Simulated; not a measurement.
**Defect calculation: N on the O site (N_O) in wurtzite BeO**

Level of theory: PBE, PAW (plane waves to 420 eV). A 3×2×2 supercell of 96 sites was used; the energies come from a 2×2×2 shifted sampling of its zone. Site at the start: the O site. Energies of charged states are corrected for periodic images (point charge plus alignment at distant sites). Dielectric constants: PBE linear response of the host. Finite-size and sampling errors can reach tenths of an eV here.  Spin–orbit coupling is left out. Each state is the lowest found from its start.

| charge | moment (μB) | largest move off a lattice site (Å) | image correction with alignment (eV) | above the lowest spin state (eV) |
|---|---|---|---|---|
| +1 | 2.0 | 0.26 | 0.27 | 0.00 |
| +1 | not spin-polarised | 0.48 | 0.25 | 0.24 |
| 0 | 1.0 | 0.13 | 0.00 | 0.00 |
| −1 | not spin-polarised | 0.06 | 0.31 | 0.00 |

Transition levels above the valence-band maximum: ε(+1/0) = 0.30 eV; ε(0/−1) = 1.52 eV. On the lower envelope of the bound states, inside the gap: (+1/0) at 0.30 eV; (0/−1) at 1.52 eV.

Flagged in the runs: a host whose relaxation on this sampling wasn't shown to rest.
